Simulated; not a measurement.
SrO under load (space group R-3m), r2SCAN, rigid bands. Condition of this run: biaxial stress in (111) of -3.6 GPa (compression positive) (the target of the relaxation). Band gap 3.75 eV, N_c = 3.45e19 cm⁻³ and N_v = 7.92e19 cm⁻³ at 300 K, conductivity masses of 0.523 mₑ (electrons) and 1.64 mₑ (holes). Take k_BT = 0.02585 eV.

Task: Find the intrinsic carrier density and the intrinsic Fermi level.

Result: n_i = √(N_c N_v) exp(−E_g/2k_BT) = 5.23e19 × exp(−72.53) = 1.7e-12 cm⁻³. The level lies (k_BT/2) ln(N_v/N_c) = 11 meV from mid-gap (positive towards the conduction band). Each 0.1 eV added to the gap lowers n_i by a factor of 6.9.

Task: What thermal injection velocity √(2k_BT/πm) limits a ballistic channel?

Result: 7.44e6 cm/s for electrons and 4.20e6 cm/s for holes, a ratio of √(m_h/m_e) = 1.77, for dilute carriers.

Task: A film of it is 3 nm thick. Estimate the confinement energies in an infinite well.

Result: ħ²π²/(2m t²) = 0.376 eV·nm²/(m/mₑ × t²) gives 79.9 meV for electrons and 25.5 meV for holes, so the gap would widen to about 3.86 eV. Finite barriers and nonparabolic bands lower this, and with several valleys or bands the heaviest mass along the normal sets the lowest level, not this average.

Rigid bands with the computed gap; masses take one relaxation time for all states. Spin-orbit coupling is left out; where it splits the top of the valence band, N_v and the p-type Seebeck coefficient come out somewhat high without it. Geometry: cell and atoms relaxed with PBEsol.
